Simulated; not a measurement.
The starting structures come from a database of crystals and need not be the phases stable at ambient conditions.

 Where the default PAW files enter, the runs use the earlier of the program's two default sets.

By LDA and PBEsol, the system below comes out a metal.

Here is the system:

```yaml
crystal:
  lattice:
    - [2.94992, 0.00000, 0.00000]
    - [-1.47496, 2.55470, 0.00000]
    - [1.47496, 0.85157, 2.40860]
  atoms:
    - { symbol: Ta, position: [0.00000, 0.00000, 0.00000] }
```

Space group of this cell: Fm-3m, fcc (Cu type), a hypothetical phase here, as tantalum is bcc at ambient conditions. The cell is taken as given; by PBEsol its mean pressure is 0.7 GPa.

G/A is the ballistic conductance of the perfect crystal per cross-sectional area. The current runs along the normal of the first two printed vectors, the (111) plane. All runs by the program, plane waves and PAW, without spin-orbit coupling; the base is PBEsol.

| run | mean pressure (GPa) | G/A, both spins (10¹⁵ S/m²) |
|---|---|---|
| base | 0.7 | 1.51 |
| all lengths scaled by 0.98 | 14.5 | 1.65 |
| all lengths scaled by 1.02 | -10.2 | 1.42 |
| lda in place of pbesol | -4.5 | ? |
| lengths across the current scaled by 0.98, ions clamped | 9.5 | 1.62 |
| lengths across the current scaled by 1.02, ions clamped | -6.9 | 1.40 |
| lengths along the current scaled by 0.97, ions clamped | 7.1 | ? |
| lengths along the current scaled by 1.03, ions clamped | -5.1 | ? |

Q: Fill in the missing entries.

A: 
- lda in place of pbesol, G/A, both spins (10¹⁵ S/m²): 1.54
- lengths along the current scaled by 0.97, ions clamped, G/A, both spins (10¹⁵ S/m²): 1.54
- lengths along the current scaled by 1.03, ions clamped, G/A, both spins (10¹⁵ S/m²): 1.50
